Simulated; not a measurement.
# CdSe, element substitutions

The reference is CdSe in the zinc blende structure (space group F-43m, No. 216).

```
CdSe
1.0
    0.00000     3.09822     3.09822
    3.09822     0.00000     3.09822
    3.09822     3.09822     0.00000
Se Cd
1 1
Direct
  0.75000   0.75000   0.75000
  0.00000   0.00000   0.00000
```

Each row replaces one element on all its sites; cell and atoms are relaxed.

The values are results of PBE, PAW, 420 eV (spin-orbit coupling left out), earlier PAW set, not measurements.

```tsv
case	volume per atom	band gap
base	29.74 Å³	0.49 eV
Se → Ir	27.68 Å³	zero
Cd → In	35.78 Å³	zero
Se → Te	36.24 Å³	0.58 eV
```

With Te present, leaving out spin-orbit coupling can change the band edges. Whether these cells are dynamically stable was not tested. As relaxed here, CdIr and InSe are hypothetical phases, not in the database extracts checked. The final runs are not spin-polarised. An odd electron count without spin: CdIr and InSe. CdIr has a high density of states at the Fermi level and may be magnetic at this level.
